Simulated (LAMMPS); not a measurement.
Consider a straight 1/2<110> screw dislocation in C (diamond structure), in a cylinder of radius 90 Å (12018 atoms, line period 2.52 Å) whose rim holds the anisotropic elastic field, partials started 4 glide steps apart, in the glide set (0 K).

Computed with classical force field (static), pair style tersoff, file SiCGe.tersoff (SiCGe.tersoff-Si(D)-C) (LAMMPS).

Starting crystal:

C is modelled in the cubic space group Fd-3m, origin choice 1 (No. 227), the diamond structure, Pearson symbol cF8. Lattice parameters: a = 3.5656 Å, b = 3.5656 Å, c = 3.5656 Å, α = 90.00°, β = 90.00°, γ = 90.00°. C on 8a is surrounded by 4 C at 1.544 Å (tetrahedral). (Neighbours: up to the widest gap in distance over summed covalent radii, below 1.35, at either atom.)

Estimate the core energy at radius b, the energy factor K of E = K b²/(4π) ln(r/b) + E_core, from anisotropic elasticity for this model.

core energy at radius b: 0.83 eV/Å; energy factor K of E = K b²/(4π) ln(r/b) + E_core, from anisotropic elasticity: 558 GPa.

Caution: a held rim pushes back on a moving core: stresses under about 20 MPa are upper bounds. Caution: potentials that reach first neighbours alone give the stacking fault next to no energy, so partial spacings and core energies hang on the start. Caution: a line period of one Burgers vector keeps the cores from the reconstructions that double the period.
